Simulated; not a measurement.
The parent structure is MnSi (space group P2_13, No. 198; ferromagnetic).

```
CELL_PARAMETERS angstrom
      4.55656     0.00000     0.00000
      0.00000     4.55656     0.00000
      0.00000     0.00000     4.55656
ATOMIC_POSITIONS crystal
  Mn 0.13911 0.13911 0.13911
  Mn 0.63911 0.36089 0.86089
  Mn 0.86089 0.63911 0.36089
  Mn 0.36089 0.86089 0.63911
  Si 0.84527 0.84527 0.84527
  Si 0.34527 0.65473 0.15473
  Si 0.15473 0.34527 0.65473
  Si 0.65473 0.15473 0.34527
```

Level of theory: r2SCAN (PAW; 500 eV plane waves; without spin-orbit coupling).

One change was made to it. Results:

```csv
quantity,base,after
lattice parameter a,4.557 Å,4.522 Å
largest site moment,2.19 μB,2.15 μB
```

Q: Which change produced these results?
A) pressure 2.1 GPa
B) pressure 15 GPa
C) pressure 0.9 GPa
D) pressure 22.5 GPa
E) pressure 4.5 GPa

A: E, pressure 4.5 GPa. For comparison, the lattice parameter a in the other runs: pressure 15 GPa gives 4.450 Å; pressure 22.5 GPa gives 4.362 Å; pressure 2.1 GPa gives 4.540 Å; pressure 0.9 GPa gives 4.549 Å. Between 15 and 22.5 GPa the cell shrinks more per GPa than at low pressure, where plain compression would stiffen it. This points to a change of electronic state, so the 22.5 GPa value doesn't continue the curve of the others. The 22.5 GPa cell already has the lower enthalpy at 15 GPa, so the 15 GPa value belongs to a metastable state that the run kept from lower pressure.

The magnetic state is the one reached from the starting moments; real MnSi is a long-period helimagnet with a much smaller moment than r2SCAN gives here, and this small cell can't hold the helix. Load acts through the strain it causes; cell and atoms are relaxed under it. Whether these cells are dynamically stable was not tested. No other phases were tried under pressure.
